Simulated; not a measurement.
```
CELL_PARAMETERS angstrom
      3.89389     0.00000     0.00000
      0.00000     3.89389     0.00000
      0.00000     0.00000    45.38525
ATOMIC_POSITIONS crystal
  Ga 0.00000 0.00000 0.00177
  P  0.50000 0.00000 0.03211
  Ga 0.50000 0.50000 0.06241
  P  0.00000 0.50000 0.09272
  Ga 0.00000 0.00000 0.12302
  P  0.50000 0.00000 0.15332
  Ga 0.50000 0.50000 0.18363
  P  0.00000 0.50000 0.21393
  Ga 0.00000 0.00000 0.24424
  P  0.50000 0.00000 0.27455
  Ga 0.50000 0.50000 0.30486
  P  0.00000 0.50000 0.33517
  Ga 0.00000 0.00000 0.36549
  P  0.50000 0.00000 0.39580
  Ga 0.50000 0.50000 0.42611
  P  0.00000 0.50000 0.45642
  Ga 0.00000 0.00000 0.48673
  P  0.50000 0.00000 0.51704
  Ga 0.50000 0.50000 0.54735
  P  0.00000 0.50000 0.57765
  Ga 0.00000 0.00000 0.60795
  P  0.50000 0.00000 0.63825
  Ga 0.50000 0.50000 0.66856
  P  0.00000 0.50000 0.69886
  Ga 0.00000 0.00000 0.72920
  P  0.50000 0.00000 0.75922
  In 0.50000 0.50000 0.79485
  P  0.00000 0.50000 0.83015
  In 0.00000 0.00000 0.86549
  P  0.50000 0.00000 0.90082
  In 0.50000 0.50000 0.93612
  P  0.00000 0.50000 0.97175
```

The numbers are results of PBE (plane waves to 420 eV, PAW), not measurements. No spin–orbit coupling; PBE gaps are too small against experiment. Its k-point mesh 6×6×1, Fermi–Dirac width 0.01 eV.

This cell holds two materials in layers. Name them, and give its gap.

A (001) superlattice of 13 double layers of GaP and 3 of InP (both in the zinc blende type), in-plane lattice that of GaP; the cell holds Ga13P16In3.
* **strain of bulk InP held on this lattice, in plane and along the normal**: -7.59 %, then +7.70 %
* **PBE gap of the superlattice over the mesh and listed points off it**: 1.13 eV
